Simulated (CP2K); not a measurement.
# Short convergence ladders for RuAl (P4mm, 2 atoms in the cell)

```
CELL_PARAMETERS angstrom
      2.97505     0.00000     0.00000
      0.00000     2.97505     0.00000
      0.00000     0.00000     2.97505
ATOMIC_POSITIONS crystal
  Al 0.50000 0.50000 0.51681
  Ru 0.00000 0.00000 0.00000
```

Base method: PBE, GPW, TZVP-MOLOPT-SR-GTH basis, GTH-PBE potentials (GTH_POTENTIALS) (CP2K).

Base settings: CUTOFF = 500 Ry; REL_CUTOFF = 50 Ry; SMEAR/METHOD = FERMI_DIRAC; ELECTRONIC_TEMPERATURE = 1160.45 K; KPOINTS/SCHEME = MONKHORST-PACK 5 5 5; XC_FUNCTIONAL = PBE; Al/BASIS_SET = TZVP-MOLOPT-SR-GTH; Al/POTENTIAL = GTH-PBE-q3; Ru/BASIS_SET = TZVP-MOLOPT-SR-GTH; Ru/POTENTIAL = GTH-PBE-q16.

**The k-point mesh**

Moved along: GAMMA_CENTERED.

Only quantities that move along the ladder and can be compared are tabulated.

| KPOINTS/SCHEME | free energy less the last step's (meV/atom) | pressure (GPa) | largest difference of a force vector from the last step's (eV/Å) |
|---|---|---|---|
| MONKHORST-PACK 2 2 2 | 336.93 | 15.02 | 0.120 |
| MONKHORST-PACK 3 3 3 | 126.40 | 9.06 | 0.011 |
| MONKHORST-PACK 4 4 4 | -126.02 | 4.65 | 0.008 |
| MONKHORST-PACK 5 5 5 | 43.72 | 7.95 | 0.001 |
| MONKHORST-PACK 7 7 7 | -4.70 | 7.04 | 0.004 |
| MONKHORST-PACK 8 8 8 | 17.05 | 7.47 | 0.003 |
| MONKHORST-PACK 10 10 10 | 0.00 | 7.09 | 0.000 |

Coarsest KPOINTS/SCHEME that holds the forces within 0.02 eV/Å of the last step, with all finer ones: MONKHORST-PACK 3 3 3; the step before is off by 0.12 eV/Å.

Coarsest KPOINTS/SCHEME that holds the pressure within 1 GPa of the last step, with all finer ones: MONKHORST-PACK 5 5 5; the step before is off by 2.4 GPa.

Coarsest KPOINTS/SCHEME that holds the free energy within 2 meV/atom: not settled: the last two steps still differ by 17 meV/atom, over half the tolerance, so the ladder does not show it.

**The k-point mesh at a smearing width of 0.02 eV**

In this ladder: ELECTRONIC_TEMPERATURE = 232.09 K; GAMMA_CENTERED = T.

Only quantities that move along the ladder and can be compared are tabulated.

| KPOINTS/SCHEME | free energy less the last step's (meV/atom) | pressure (GPa) | largest difference of a force vector from the last step's (eV/Å) |
|---|---|---|---|
| MONKHORST-PACK 4 4 4 | -131.02 | 4.56 | 0.011 |
| MONKHORST-PACK 6 6 6 | 3.24 | 6.82 | 0.007 |
| MONKHORST-PACK 8 8 8 | 21.45 | 7.24 | 0.008 |
| MONKHORST-PACK 10 10 10 | 0.00 | 6.93 | 0.000 |

Coarsest KPOINTS/SCHEME that holds the forces within 0.01 eV/Å: not settled: the last two steps still differ by 0.008 eV/Å, over half the tolerance, so the ladder does not show it.

Coarsest KPOINTS/SCHEME that holds the pressure within 1 GPa of the last step, with all finer ones: MONKHORST-PACK 6 6 6; the step before is off by 2.4 GPa.

Coarsest KPOINTS/SCHEME that holds the free energy within 5 meV/atom: not settled: the last two steps still differ by 21 meV/atom, over half the tolerance, so the ladder does not show it.

On the base run: the starting cell has typed, rounded lattice constants, without a prior relaxation at this level. Its lattice was rescaled by up to half a per cent. One atom was moved a little off its site on purpose. Spin polarisation is off. Values carry the incompleteness of an atom-centred basis. In the base run, with a pressure of about 8 GPa the cell is away from its equilibrium volume at this level. Without a gap this mesh is coarse (it stands for a supercell whose shortest vector is 15 Å).
